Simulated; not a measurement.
**PbS: pressure series**

Consider PbS (space group P6_3/mmc, No. 194; a = 4.9507 Å, c = 5.9159 Å).

Cell and atoms are relaxed at each pressure.

Computed with PBEsol (PAW; 420 eV plane waves; scalar-relativistic without spin-orbit coupling).

Candidates:
(a) P = 50 GPa
(b) P = −2 GPa
(c) P = 15 GPa

Base values:

```
Quantity   Value
---------  -----
C/a ratio  1.195
```

Question: Order them by c/a ratio, lowest first.

Answer: (b) P = −2 GPa (1.192), (c) P = 15 GPa (1.206), (a) P = 50 GPa (1.212)

This is a hypothetical structure of PbS: the base started as wurtzite (P6_3mc) and relaxed to P6_3/mmc at this level. The relaxations under pressure kept P6_3/mmc; stability was not tested. This is not the ambient-pressure structure of PbS.
